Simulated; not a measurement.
## How the smallest direct gap on the k points sampled of ZrS₃ (P2₁/m, No. 11, 8 atoms in the cell; start mp-9921) moves with the method

No measured value is used here.

```tsv
level (code)	value (eV)	cell (Å³/atom)
LDA	0.99	19.61
PBEsol	___	20.63
r²SCAN	1.53	21.68
r²SCAN+rVV10	1.53	20.92
dielectric-dependent PBEsol hybrid	___	20.26
r²SCAN0	3.00	20.26
```

Question: What belongs in the gaps?

Answer: 
- PBEsol, value (eV): 1.07
- dielectric-dependent PBEsol hybrid, value (eV): 1.83

At these levels the smallest gap is indirect and lower: LDA 0.83, PBEsol 0.92, r²SCAN+rVV10 1.44, dielectric-dependent PBEsol hybrid 1.67, r²SCAN0 2.84 eV. The r²SCAN gap is indirect too, about 1.50 eV on its k mesh. Computed values are for a static lattice. Spin–orbit coupling is included only where a level's name says +SOC; with heavier elements it mostly lowers gaps and can invert bands.  Values are at the level's own relaxed cell; dielectric-dependent PBEsol hybrid at the PBE-D3(BJ) cell; r²SCAN0 at the PBE-D3(BJ) cell. Cutoffs and k meshes differ between the levels. The program's density-functional and Hartree–Fock values are scalar-relativistic unless marked +SOC, with PAW data made under PBE.

A start named mp-… is a Materials Project structure, which need not be a measured phase.
